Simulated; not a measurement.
Consider the following.

```xyz
2
Lattice="0.0172 2.8426 2.8426 2.8426 0.0172 2.8426 2.8426 2.8426 0.0172" Properties=species:S:1:pos:R:3 pbc="T T T"
Ga     0.0023     0.0023     0.0023
As     1.4233     1.4233     1.4233
```

Method: PBEsol with spin-orbit coupling, rigid bands (plane waves, PAW). Condition of this run: uniaxial stress along [111] of -1 GPa (compression positive) (the target of the relaxation). Geometry: cell and atoms relaxed with PBEsol, then loaded as said.

Predict the hole conductivity mass (n e² τ/σ) at 300 K and 1e18 holes per cm³, taking σ as the average over directions. Is the mass the same along [111] and across it?

0.38 mₑ from the averaged conductivity. It isn't the same in all directions: holes conduct less well along the stress axis [111], so their mass is larger along it than across it.

And the band gap?

0.25 eV at this level; semilocal functionals usually fall short of the measured gap.

Rigid bands, one relaxation time for all states, no polarons.
